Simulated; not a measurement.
Start of a relaxation of tetragonal MoSi2 (0 0 1) on antifluorite Mg2Si (0 0 1) (film strained to the substrate, started from cuts of the bulks and a machine-learned relaxation; slabs Mg10Si6 and Mo8Si12, which can lie off the formulas), prepared with a machine-learned potential:

```
CELL_PARAMETERS angstrom
      4.49948     0.00000     0.09218
      0.00000     4.49948     0.05122
      1.04784    -0.75405    30.29952
ATOMIC_POSITIONS crystal
  Mg 0.64662 0.01273 0.07094
  Mg 0.19788 0.52002 0.07482
  Mg 0.50292 0.05291 0.27992
  Mg 0.00460 0.55215 0.28092
  Mg 0.05823 0.54211 0.17585
  Mg 0.57328 0.04260 0.17520
  Mg 0.46332 0.03222 0.48950
  Mg 0.95075 0.49965 0.48876
  Mg 0.97226 0.55690 0.38595
  Mg 0.46897 0.05034 0.38521
  Si 0.10836 0.02789 0.12405
  Si 0.76394 0.50171 0.02006
  Si 0.98914 0.05164 0.33245
  Si 0.53420 0.54521 0.22873
  Si 0.95933 0.97486 0.54181
  Si 0.46310 0.53989 0.43771
  Mo 0.91021 0.97199 0.71527
  Mo 0.41344 0.46765 0.71497
  Mo 0.96006 0.46736 0.58498
  Mo 0.44976 0.95466 0.58507
  Si 0.93340 0.97175 0.62734
  Si 0.44587 0.45809 0.62430
  Si 0.93069 0.46901 0.67084
  Si 0.42506 0.96299 0.67085
  Mo 0.81184 0.99532 0.97706
  Mo 0.29412 0.49347 0.97753
  Si 0.89716 0.47622 0.75942
  Si 0.39451 0.97141 0.75949
  Si 0.87924 0.97796 0.80294
  Si 0.37696 0.47524 0.80283
  Mo 0.85955 0.48173 0.84706
  Mo 0.36260 0.97980 0.84736
  Si 0.84642 0.98595 0.89142
  Si 0.34023 0.48374 0.89154
  Si 0.80924 0.49147 0.93484
  Si 0.32651 0.99011 0.93790
```

All values below come from PBE (plane waves to 420 eV, PAW). Scalar-relativistic, without spin–orbit coupling; the runs are not spin-polarised. Its k-point mesh 7×7×1, Fermi–Dirac width 0.05 eV.

Held fixed: cell quantities a, b, gamma; free forces relaxed under 0.04 eV/Å.

Q: What does it relax into, and how much energy is released?

A: The energy falls by 0.420 eV, and the end has space group Cc.

```
CELL_PARAMETERS angstrom
      4.49839    -0.00063     0.13515
     -0.00076     4.49904     0.08137
      1.33078    -0.55461    30.60544
ATOMIC_POSITIONS crystal
  Mg 0.69463 0.00160 0.07238
  Mg 0.19576 0.50222 0.07236
  Mg 0.58935 0.00240 0.28099
  Mg 0.08942 0.50234 0.28098
  Mg 0.14168 0.50239 0.17681
  Mg 0.64170 0.00233 0.17683
  Mg 0.48668 0.00192 0.48960
  Mg 0.98556 0.50128 0.48959
  Mg 0.03731 0.50218 0.38514
  Mg 0.53741 0.00215 0.38515
  Si 0.16823 0.00232 0.12458
  Si 0.72541 0.50065 0.01550
  Si 0.06351 0.00221 0.33309
  Si 0.61565 0.50230 0.22887
  Si 0.96003 0.00063 0.54644
  Si 0.51142 0.50206 0.43737
  Mo 0.87654 0.99972 0.71633
  Mo 0.37683 0.49970 0.71597
  Mo 0.94101 0.50045 0.58808
  Mo 0.43966 0.99969 0.58803
  Si 0.91911 0.00040 0.62958
  Si 0.42180 0.49970 0.62625
  Si 0.89842 0.50013 0.67241
  Si 0.39817 0.99977 0.67242
  Mo 0.74786 0.00041 0.97387
  Mo 0.24669 0.49960 0.97387
  Si 0.85535 0.49982 0.75893
  Si 0.35516 0.99971 0.75905
  Si 0.83333 0.99970 0.80301
  Si 0.33309 0.49977 0.80286
  Mo 0.81177 0.49966 0.84561
  Mo 0.31183 0.99981 0.84596
  Si 0.78974 0.99999 0.88953
  Si 0.28936 0.49978 0.88948
  Si 0.76743 0.50028 0.93233
  Si 0.26683 0.99966 0.93564
```
